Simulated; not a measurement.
Time series of an NVE run of In (body-centred tetragonal), cell In36, with the crystal as the starting point, held near 4 GPa [in the run: it stayed crystalline; density 7.43 g/cm³; cell edges -5, -5, +8 % from the start crystal's; besides heat or pressure, so large a change may come from the coarse 2×2×2 k-mesh, the level's miss, or another phase or state]. Computed with PBE (plane waves, PAW). Free energies are counted from the first row's. On the run's last frame a denser k-mesh moved the forces by 0.049 eV/Å rms, the static pressure by 0.14 GPa and the free energy by 36 meV/atom, which is about how far such values are converged.

| t (fs) | F − F0 (eV) | E_kin (eV) | P (GPa) |
|---|---|---|---|
| 0.0 | 0.000 | 1.299 | 3.92 |
| 144.0 | -0.070 | 1.369 | 3.89 |
| 288.0 | -0.132 | 1.431 | 3.86 |
| 432.0 | -0.132 | 1.431 | 3.85 |
| 576.0 | -0.136 | 1.436 | 3.87 |
| 720.0 | -0.244 | 1.543 | 3.83 |
| 864.0 | -0.245 | 1.544 | 3.80 |
| 1008.0 | 0.004 | 1.295 | 3.87 |
| 1152.0 | -0.125 | 1.424 | 3.84 |
| 1296.0 | -0.009 | 1.308 | 3.92 |
| 1440.0 | -0.157 | 1.456 | 3.87 |
| 1584.0 | 0.034 | 1.266 | 3.95 |
| 1728.0 | -0.183 | 1.482 | 3.83 |
| 1872.0 | -0.181 | 1.481 | 3.83 |
| 2016.0 | -0.118 | 1.417 | 3.86 |
| 2160.0 | -0.127 | 1.426 | 3.88 |
| 2304.0 | 0.073 | 1.226 | 3.96 |
| 2448.0 | -0.147 | 1.446 | 3.84 |
| 2592.0 | -0.179 | 1.478 | 3.83 |
| 2736.0 | -0.056 | 1.355 | 3.88 |
| 2880.0 | 0.001 | 1.298 | 3.92 |
| 3024.0 | 0.050 | 1.250 | 3.93 |
| 3168.0 | -0.135 | 1.434 | 3.83 |
| 3312.0 | -0.084 | 1.383 | 3.85 |
| 3456.0 | 0.007 | 1.292 | 3.90 |
| 3600.0 | 0.148 | 1.152 | 3.98 |
| 3744.0 | -0.131 | 1.430 | 3.87 |
| 3888.0 | -0.058 | 1.358 | 3.87 |
| 4032.0 | 0.016 | 1.283 | 3.89 |
| 4176.0 | 0.089 | 1.211 | 3.91 |
| 4320.0 | -0.216 | 1.515 | 3.81 |
| 4464.0 | -0.145 | 1.445 | 3.84 |
| 4608.0 | -0.128 | 1.428 | 3.85 |
| 4752.0 | 0.008 | 1.291 | 3.88 |
| 4896.0 | 0.066 | 1.234 | 3.90 |

**Question.** Estimate the mean temperature and pressure of the run and judge its energy conservation.

**Answer.** With 3N − 3 = 105 degrees of freedom, T = 2⟨E_kin⟩/((3N − 3)k_B) = 302 ± 1 K over all steps; mean pressure 3.88 GPa; F + E_kin drifts by 0.00 meV/atom per ps, negligible against the kinetic energy of 38 meV/atom.
